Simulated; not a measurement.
## Si3Ru2 (Pbcn, No. 60)

The numbers are results of r²SCAN+rVV10 (PAW), not measurements.

Settings: plane-wave cutoff 560 eV, 4×4×6 k mesh (along the axes of the cell as run), Fermi–Dirac smearing 0.01 eV, no spin polarisation, scalar-relativistic PAW data made under PBE.

Cell (relaxed at this level):

```yaml
crystal:
  lattice:
    - [11.05933, 0.00000, 0.00000]
    - [0.00000, 8.93487, 0.00000]
    - [0.00000, 0.00000, 5.52622]
  atoms:
    - { symbol: Si, position: [0.13253, 0.39672, 0.39584] }
    - { symbol: Si, position: [0.36747, 0.10328, 0.89584] }
    - { symbol: Si, position: [0.63253, 0.10328, 0.60416] }
    - { symbol: Si, position: [0.86747, 0.39672, 0.10416] }
    - { symbol: Si, position: [0.86747, 0.60328, 0.60416] }
    - { symbol: Si, position: [0.63253, 0.89672, 0.10416] }
    - { symbol: Si, position: [0.36747, 0.89672, 0.39584] }
    - { symbol: Si, position: [0.13253, 0.60328, 0.89584] }
    - { symbol: Si, position: [0.42624, 0.29375, 0.44289] }
    - { symbol: Si, position: [0.07376, 0.20625, 0.94289] }
    - { symbol: Si, position: [0.92624, 0.20625, 0.55711] }
    - { symbol: Si, position: [0.57376, 0.29375, 0.05711] }
    - { symbol: Si, position: [0.57376, 0.70625, 0.55711] }
    - { symbol: Si, position: [0.92624, 0.79375, 0.05711] }
    - { symbol: Si, position: [0.07376, 0.79375, 0.44289] }
    - { symbol: Si, position: [0.42624, 0.70625, 0.94289] }
    - { symbol: Ru, position: [0.24573, 0.18766, 0.23687] }
    - { symbol: Ru, position: [0.25427, 0.31234, 0.73687] }
    - { symbol: Ru, position: [0.74573, 0.31234, 0.76313] }
    - { symbol: Ru, position: [0.75427, 0.18766, 0.26313] }
    - { symbol: Ru, position: [0.75427, 0.81234, 0.76313] }
    - { symbol: Ru, position: [0.74573, 0.68766, 0.26313] }
    - { symbol: Ru, position: [0.25427, 0.68766, 0.23687] }
    - { symbol: Ru, position: [0.24573, 0.81234, 0.73687] }
    - { symbol: Si, position: [0.32062, 0.43695, 0.08674] }
    - { symbol: Si, position: [0.17938, 0.06305, 0.58674] }
    - { symbol: Si, position: [0.82062, 0.06305, 0.91326] }
    - { symbol: Si, position: [0.67938, 0.43695, 0.41326] }
    - { symbol: Si, position: [0.67938, 0.56305, 0.91326] }
    - { symbol: Si, position: [0.82062, 0.93695, 0.41326] }
    - { symbol: Si, position: [0.17938, 0.93695, 0.08674] }
    - { symbol: Si, position: [0.32062, 0.56305, 0.58674] }
    - { symbol: Ru, position: [0.00000, 0.04014, 0.25000] }
    - { symbol: Ru, position: [0.50000, 0.45986, 0.75000] }
    - { symbol: Ru, position: [0.00000, 0.95986, 0.75000] }
    - { symbol: Ru, position: [0.50000, 0.54014, 0.25000] }
    - { symbol: Ru, position: [0.00000, 0.57606, 0.25000] }
    - { symbol: Ru, position: [0.50000, 0.92394, 0.75000] }
    - { symbol: Ru, position: [0.00000, 0.42394, 0.75000] }
    - { symbol: Ru, position: [0.50000, 0.07606, 0.25000] }
```

| Property | Value |
|---|---|
| band gap | 0.66 eV |

Spin–orbit coupling is not included.

The computed numbers hold no vibrational or temperature effects.
